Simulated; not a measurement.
ZnS (P6_3mc), PBEsol, rigid bands: Condition of this run: hydrostatic pressure -2 GPa (the target of the relaxation). band gap 2.04 eV, N_c = 1.79e18 cm⁻³ and N_v = 5.95e19 cm⁻³ at 300 K, conductivity masses along x (a = (3.82, 0.00, 0.00) Å; b = (-1.91, 3.31, 0.00) Å; c = (0.00, 0.00, 6.26) Å) of 0.185 mₑ (electrons) and 0.981 mₑ (holes). Take k_BT = 0.02585 eV.

Problem. What thermal injection velocity √(2k_BT/πm) limits a ballistic channel along the direction named?

Solution. 1.25e7 cm/s for electrons and 5.43e6 cm/s for holes, a ratio of √(m_h/m_e) = 2.30, for dilute carriers.

Problem. Find the intrinsic carrier density and the intrinsic Fermi level.

Solution. n_i = √(N_c N_v) exp(−E_g/2k_BT) = 1.03e19 × exp(−39.46) = 7.6e1 cm⁻³. The level lies (k_BT/2) ln(N_v/N_c) = 45 meV from mid-gap (positive towards the conduction band). Each 0.1 eV added to the gap lowers n_i by a factor of 6.9.

Problem. A film of it is 5 nm thick, with its normal along the direction named. Estimate the confinement energies in an infinite well.

Solution. ħ²π²/(2m t²) = 0.376 eV·nm²/(m/mₑ × t²) gives 81.3 meV for electrons and 15.3 meV for holes, so the gap would widen to about 2.14 eV. Finite barriers and nonparabolic bands lower this, and with several valleys or bands the heaviest mass along the normal sets the lowest level, not this average.

Rigid, parabolic bands with the computed gap, which PBEsol puts far too low for ZnS, so the real intrinsic density is many orders of magnitude smaller; masses take one relaxation time for all states. Spin-orbit coupling is left out; where it splits the top of the valence band, N_v and the p-type Seebeck coefficient come out somewhat high without it.
